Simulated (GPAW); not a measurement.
GPAW 25.7.0, DFT, PBE, plane waves, PAW datasets of gpaw-data 1.0.1: PbI2 (from the phase in space group 186, mp-567503) (I4Pb2), 6 atoms. Basis and mesh were picked for this test and aren't claimed converged.

```yaml
cell: 4.62, 4.62, 14.55 Å; 90, 90, 120°
task: scf
mode.name: pw
mode.ecut: 350 eV
xc: PBE
k mesh: 4×4×1
kpts.gamma: true
occupations.name: fermi-dirac
occupations.width: 0.02 eV
convergence.density (electrons an electron): 1e-05
maxiter: 150
parallel.kpt: 2
parallel.band: 1
parallel.domain: 1
parallel.sl_auto: false
parallel.augment_grids: true
eigensolver.name: dav (default)
eigensolver.niter: 2 (default)
mixer.method: separate (default)
convergence.eigenstates (eV² an electron): 4e-08 (default)
convergence.energy (eV an electron): 0.0005 (default)
k-points after symmetry: 10
bands: 34
electrons: 56
plane_waves: 4016
coarse_grid: 20*20*63
symmetry_operations: 1
```

Settings of this run: mixer.backend = fft, mixer.beta = 0.05, mixer.nmaxold = 5, mixer.weight = 50; 2 ranks.

```tsv
iteration	energy (eV)	log10 change of eigenstates	log10 change of density
2	-17.402896	-1.62	-1.33
3	-17.121102	-1.74	-1.38
4	-17.136949	-2.02	-1.63
5	-17.107534	-3.28	-1.72
6	-17.175193	-2.29	-2.05
7	-17.111378	-3.02	-1.83
8	-17.111288	-3.83	-2.65
9	-17.110794	-5.36	-2.92
10	-17.110738	-5.96	-3.09
11	-17.110818	-5.56	-3.11
12	-17.110826	-6.24	-3.75
13	-17.110827	-7.25	-3.94
14	-17.110818	-6.51	-3.97
15	-17.110818	-7.56	-4.23
16	-17.110819	-7.64	-4.27
17	-17.110819	-8.18	-4.48
18	-17.110819	-8.64	-4.63
19	-17.110819	-9.04	-4.70
20	-17.110819	-8.45	-4.68
21	-17.110819	-9.97	-4.72
22	-17.110819	-8.78	-4.68
23	-17.110819	-9.49	-4.97
24	-17.110819	-9.65	-4.91
25	-17.110819	-8.56	-5.00
26	-17.110819	-8.62	-4.90
27	-17.110819	-8.56	-4.97
28	-17.110819	-8.94	-5.04
```

It converged after 28 SCF iterations.

Question: The cycle is slow. Which setting should be changed?

Answer: This is not unique; one that fits is mixer.beta = 0.2 (14 SCF iterations), all else kept. The other changes of this size gave: mixer.backend = pulay (default) (23); mixer.backend = broyden (26). The change moves the result by: energy under 0.001 meV/atom, forces (largest component) 0.28 meV/Å. Counts are of single runs.
